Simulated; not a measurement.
System: interstitial H in monoclinic ZrO2 (charge state +1). Calculation: PBE, PAW (plane waves to 420 eV).

96-site cell at the relaxed PBE lattice, the Γ point alone, smearing 0.01 eV, spin-restricted, no finite-size correction. Static, classical nuclei. The charge state is imposed; whether it is stable for some Fermi level was not computed. Sites that were not tried may lie lower.

Barriers: single points on a 2×2×2 k-point mesh shifted by half a step at the bands' geometries.

Relaxed starting cell (atoms counted from 1):

```
CELL_PARAMETERS angstrom
     10.37868     0.00000     0.00000
      0.00000    10.48354     0.00000
     -1.80708     0.00000    10.60481
ATOMIC_POSITIONS crystal
  Zr 0.13760 0.22738 0.35452
  Zr 0.13757 0.22733 0.85404
  Zr 0.13737 0.72818 0.35517
  Zr 0.15400 0.72310 0.85487
  Zr 0.63676 0.22827 0.35494
  Zr 0.63600 0.22950 0.85415
  Zr 0.63623 0.72763 0.35431
  Zr 0.63639 0.72812 0.85518
  Zr 0.36060 0.27143 0.14501
  Zr 0.36074 0.27116 0.64338
  Zr 0.36203 0.77169 0.14595
  Zr 0.36334 0.77229 0.64275
  Zr 0.86238 0.27256 0.14609
  Zr 0.86205 0.27235 0.64468
  Zr 0.86071 0.77234 0.14796
  Zr 0.85927 0.76781 0.63994
  Zr 0.36122 0.47793 0.39418
  Zr 0.36394 0.47429 0.89573
  Zr 0.36166 0.97875 0.39464
  Zr 0.36265 0.97897 0.89548
  Zr 0.86165 0.47741 0.39444
  Zr 0.86201 0.47685 0.89513
  Zr 0.86102 0.97898 0.39630
  Zr 0.85487 0.98702 0.89971
  Zr 0.13648 0.02023 0.10471
  Zr 0.13733 0.02147 0.60509
  Zr 0.13690 0.52242 0.10507
  Zr 0.13713 0.52122 0.60372
  Zr 0.63592 0.02157 0.10672
  Zr 0.63805 0.02219 0.60523
  Zr 0.63803 0.52185 0.10475
  Zr 0.63630 0.52069 0.60456
  O  0.03218 0.08519 0.42534
  O  0.03178 0.07969 0.92000
  O  0.03215 0.58603 0.42467
  O  0.03224 0.59063 0.92481
  O  0.53279 0.08602 0.42473
  O  0.53283 0.08653 0.92515
  O  0.53220 0.58589 0.42446
  O  0.53380 0.58521 0.92426
  O  0.46821 0.41177 0.07472
  O  0.46638 0.41343 0.57493
  O  0.46620 0.91418 0.07589
  O  0.46799 0.91340 0.57478
  O  0.96718 0.41427 0.07507
  O  0.96647 0.41427 0.57521
  O  0.96408 0.91517 0.07716
  O  0.96586 0.91424 0.58248
  O  0.46629 0.33632 0.32473
  O  0.46684 0.33536 0.82371
  O  0.46619 0.83617 0.32488
  O  0.46629 0.83629 0.82472
  O  0.96710 0.33585 0.32489
  O  0.96722 0.33553 0.82620
  O  0.96601 0.83577 0.32863
  O  0.96185 0.81965 0.84057
  O  0.03238 0.16353 0.17311
  O  0.03295 0.16484 0.67374
  O  0.03194 0.66442 0.17526
  O  0.03549 0.66495 0.67611
  O  0.53155 0.16330 0.17507
  O  0.53215 0.16329 0.67421
  O  0.53217 0.66332 0.17411
  O  0.53435 0.66495 0.67396
  O  0.22461 0.37120 0.48708
  O  0.22504 0.37085 0.98757
  O  0.22534 0.87204 0.48816
  O  0.22601 0.86882 0.98763
  O  0.72497 0.37141 0.48767
  O  0.72578 0.37115 0.98794
  O  0.72496 0.87015 0.48789
  O  0.72289 0.87190 0.98848
  O  0.27232 0.12741 0.01128
  O  0.27408 0.12811 0.51137
  O  0.27686 0.62614 0.01059
  O  0.27421 0.62869 0.51123
  O  0.77451 0.12767 0.01204
  O  0.77446 0.12806 0.51295
  O  0.77581 0.62977 0.01191
  O  0.77428 0.62762 0.51166
  O  0.27390 0.12135 0.26164
  O  0.27429 0.11993 0.76133
  O  0.27389 0.62160 0.26089
  O  0.27958 0.61845 0.76100
  O  0.77416 0.12149 0.26256
  O  0.77349 0.12422 0.76291
  O  0.77381 0.62149 0.26220
  O  0.77651 0.62307 0.76273
  O  0.22427 0.37847 0.23736
  O  0.22463 0.37690 0.73763
  O  0.22419 0.87844 0.23754
  O  0.22397 0.87581 0.73880
  O  0.72531 0.37847 0.23774
  O  0.72522 0.37954 0.73806
  O  0.72413 0.87884 0.23908
  O  0.73090 0.88029 0.73902
  H  0.93391 0.74489 0.88515
```
Cell charge +1.

End state 1 differs by these moves (Å; atoms that move under 0.08 Å are left out):

| atom | element | Δx | Δy | Δz |
|---|---|---|---|---|
| 4 | Zr | -0.05 | 0.14 | -0.07 |
| 22 | Zr | -0.12 | -0.09 | -0.03 |
| 24 | Zr | 0.08 | -0.10 | -0.04 |
| 34 | O | -0.01 | 0.08 | 0.05 |
| 36 | O | -0.14 | 0.10 | 0.03 |
| 56 | O | 0.09 | 0.14 | -0.13 |
| 75 | O | -0.10 | 0.03 | -0.03 |
| 97 | H | 0.20 | -0.77 | 0.65 |

**Question.** What is the computed forward and backward barriers to end state 1 (PBE, PAW)?

**Answer.** forward 0.28 eV, backward 0.25 eV; at the saddle point atom 97 has neighbours O at 1.23, O at 1.24; Zr at 2.14 Å. The saddle point's order was not checked.

End state 2 differs by these moves (Å; atoms that move under 0.08 Å are left out):

| atom | element | Δx | Δy | Δz |
|---|---|---|---|---|
| 4 | Zr | -0.15 | 0.04 | -0.04 |
| 15 | Zr | -0.11 | -0.09 | 0.04 |
| 24 | Zr | 0.07 | -0.07 | -0.10 |
| 25 | Zr | 0.12 | 0.11 | 0.03 |
| 34 | O | -0.01 | 0.08 | 0.09 |
| 47 | O | 0.18 | -0.17 | -0.05 |
| 48 | O | 0.03 | -0.02 | -0.08 |
| 56 | O | 0.09 | 0.19 | -0.16 |
| 72 | O | 0.10 | -0.01 | 0.03 |
| 97 | H | 0.75 | 0.87 | 1.79 |

**Question.** What forward and backward barriers to end state 2 does PBE, PAW give?

**Answer.** forward 0.34 eV, backward 0.31 eV; at the saddle point atom 97 has neighbours O at 1.19, O at 1.27; Zr at 2.14 Å. The saddle point's order was not checked.
